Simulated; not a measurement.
# Element substitutions in As

The parent structure is As in the A7 type structure (space group R-3m, No. 166; layered).

```yaml
crystal:
  lattice:
    - [1.87953, 1.08515, 3.57829]
    - [-1.87953, 1.08515, 3.57829]
    - [0.00000, -2.17030, 3.57829]
  atoms:
    - { symbol: As, position: [0.22595, 0.22595, 0.22595] }
    - { symbol: As, position: [0.77405, 0.77405, 0.77405] }
```

Each row replaces one element on all its sites; cell and atoms are relaxed.

Calculations: r2SCAN+rVV10, spin-orbit coupling left out, earlier PAW set.

```
change   shortest interatomic distance      space group
-------  -----------------------------  ---------------
base                           2.516 Å   R-3m (No. 166)
As → In                     (withheld)   R-3m (No. 166)
As → Ge                        2.671 Å  Pm-3m (No. 221)
As → Bi                        3.069 Å   R-3m (No. 166)
As → Pb                        3.210 Å   R-3m (No. 166)
```

Problem. Some entries are withheld; estimate them.

Solution. 
- As → In, shortest interatomic distance: 3.062 Å

Stability against distortions was not tested. As relaxed here, Ge is a hypothetical phase, not in the database extracts checked. For In in this form, whether it has been made was not checked. In, Ge and Pb left the A7 type on relaxing: Ge became simple cubic, and In and Pb became rhombohedral lattices with one atom per primitive cell, which share the space group R-3m with A7 but have no layers of short bonds. This is not the structure that In has at room temperature and ambient pressure. This is not the structure that Pb has at room temperature and ambient pressure.
